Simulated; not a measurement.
Pd: energy against volume

Pd (fcc, Fm-3m, 14.171 Å³/atom at rest, cube axes along x, y and z) under an equal strain ε along all three axes. LDA in a plane-wave DFT program (PAW, default set), 420 eV, 29×29×29 Γ-centred mesh, Fermi-Dirac smearing 0.10 eV; ions are relaxed within the symmetry of each cell.

Here V stands for volume and E for E less E0.

```
volume (Å³/atom)  E less E0 (meV/atom)  pressure (GPa)
----------------  --------------------  --------------
13.338                           37.22           16.08
13.543                           20.08           11.55
13.750                            8.38            7.37
13.960                            1.79            3.53
14.171                            0.00            0.00
14.385                            2.69           -3.24
14.601                            9.59           -6.21
14.819                           20.41           -8.93
15.039                           34.89          -11.41
15.485                               ?               ?
```

Taking the third-order Birch-Murnaghan form, a cubic in V^(-2/3) for E over the 9 complete rows: With u = V^(-2/3) - 0.171, the rows have u = 0.006803, 0.005004, 0.003233, 0.001482, -0.000235, -0.001933, -0.003604, -0.005250, -0.006870. Least squares gives E = -0.030 + 73.28·u + 772394·u² + 3187940·u³. Residuals (row less fit): 0.001, 0.003, -0.008, 0.005, 0.005, -0.001, 0.001, -0.003, 0.002; standard error 0.005 (degrees of freedom: 5). Its minimum lies at u = -0.000047, so V0 = (0.170953)^(-3/2) = 14.15. There d²E/du² = 1544000 and d³E/du³ = 1.913e7, so B0 = (4/9) × 14.15^(-7/3) × 1544000 × 0.160218 = 227 GPa (the last factor turns the table's units into GPa).

Predict the withheld E at V = 15.485 from the fit, and compare with the calculation.

u = -0.010037, so E = -0.030 + 73.28 × (-0.010037) + 772394 × (-0.010037)² + 3187940 × (-0.010037)³ = 73.823 meV/atom. The calculation gives 73.89 meV/atom, 0.067 meV/atom above the prediction (0.1 % of the range of E in the table). The row lies outside the fitted rows, so this is an extrapolation. The fitted rows scatter only by rounding.

In a metal these values are sensitive to mesh and smearing; energies are taken to zero smearing, stresses follow the free energy. Other structures, which can take over under pressure, weren't tried. Rows are the converged runs of the series near zero and its far end; series whose fitted rows scatter by over a few per cent of the range, as at a crossing or softening among them, aren't shown in this form.
